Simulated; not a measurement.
```
CELL_PARAMETERS angstrom
      3.20705     0.00000     0.00000
     -1.60352     2.77738     0.00000
      0.00000     0.00000    28.78000
ATOMIC_POSITIONS crystal
  Ga 0.33333 0.66667 0.33054
  N  0.66667 0.33333 0.32510
  Zr 0.66667 0.33333 0.40893
  Zr 0.33333 0.66667 0.50419
  Zr 0.66667 0.33333 0.59370
  Zr 0.33333 0.66667 0.67841
```

Level of theory: PBE+D3(BJ) (plane waves to 420 eV, PAW). Scalar-relativistic, without spin–orbit coupling. Its k-point mesh 15×15×1, Fermi–Dirac width 0.05 eV. A dipole correction is on.

**Question.** Name the layers and their stacking, and give its binding and band alignment.

**Answer.** Zr-slab (1×1) on GaN-ML (1×1), started at antiparallel, no shift (facing Zr atop N, held by symmetry; GaN-ML a predicted or substrate-bound sheet, here free; layers strained to one cell); the local minimum reached from a spacing of 3.1 Å, and another start can end elsewhere.
| Item | Result |
|---|---|
| step of the vacuum level across the stack (top less bottom) | +0.23 eV |
| in-plane strain of Zr-slab against the same thin slab relaxed alone | +1.8 % |
| interaction energy of the frozen layers | -163.3 meV/Å² |
| interaction energy without the D3 term at this geometry | -120.2 meV/Å² |
| work functions of the lower and upper faces | 4.03 and 4.26 eV |
| estimate of the barrier from a rigid shift of the sheet's edges | withheld, since binding this strong or this close can mix the sheet's bands with the metal's |
| work function of the Zr-slab alone, frozen as in the stack, on the face that meets GaN-ML | 4.12 eV |
| electron barrier by the Schottky–Mott rule, from the layers frozen as in the stack | 1.37 eV |
